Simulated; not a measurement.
# ZnSe: uniaxial strain ε_zz = +2.50 %

Base system: ZnSe in the zinc blende structure (space group F-43m, No. 216; a = 5.733 Å). Axes: x, y, z lie along the cube axes.

Perturbation: the cell is stretched by 2.50 % along z with no lateral relaxation; the atoms relax in the strained cell.

Calculations: Kohn–Sham DFT with the PBE functional, run with PAW and 420 eV plane waves, without spin-orbit coupling. k-mesh 10×10×10 (Γ-centred); smearing 0.05 eV (Fermi–Dirac).

```json
[
 {"quantity": "volume per atom", "base": "23.55 Å³", "changed": "24.14 Å³", "shift": "+0.59 Å³"},
 {"quantity": "space group", "base": "F-43m (No. 216)", "changed": "I-4m2 (No. 119)", "shift": "–"},
 {"quantity": "shortest interatomic distance", "base": "248.2 pm", "changed": "250.3 pm", "shift": "+2.1 pm"},
 {"quantity": "energy relative to the base (free energy F)", "base": "0 meV/atom", "changed": "+3.6 meV/atom", "shift": "+3.6 meV/atom"},
 {"quantity": "pressure (mean of the normal stresses, compression positive)", "base": "0.0 kbar", "changed": "-13.4 kbar", "shift": "-13.31 kbar"},
 {"quantity": "band gap", "base": "1.15 eV", "changed": "1.02 eV", "shift": "-0.13 eV"},
 {"quantity": "gap character", "base": "direct at Γ", "changed": "direct at Γ", "shift": "–"},
 {"quantity": "electron mass", "base": "0.090 mₑ (at Γ)", "changed": "0.084 mₑ (at Γ)", "shift": "–"},
 {"quantity": "valence-band top at Γ (three highest levels, from the VBM)", "base": "0.00, 0.00, 0.00 eV", "changed": "0.00, 0.00, -0.09 eV", "shift": "–"},
 {"quantity": "valley order (the lowest conduction-band minima on the path, energy above the VBM, named in the base's zone)", "base": "Γ 1.15 eV; L along ⟨111⟩ 2.49 eV", "changed": "Γ 1.02 eV; L along [111] 2.40 eV", "shift": "–"},
 {"quantity": "stress (xx, yy, zz, yz, xz, xy; compression positive)", "base": "–", "changed": "(-1.04, -1.04, -1.94, 0.00, 0.00, 0.00) GPa", "shift": "–"}
]
```

Effective masses come from finite differences of ±0.01 Å⁻¹. Whether these cells are dynamically stable was not tested. k-point labels follow each cell's own Brillouin zone.
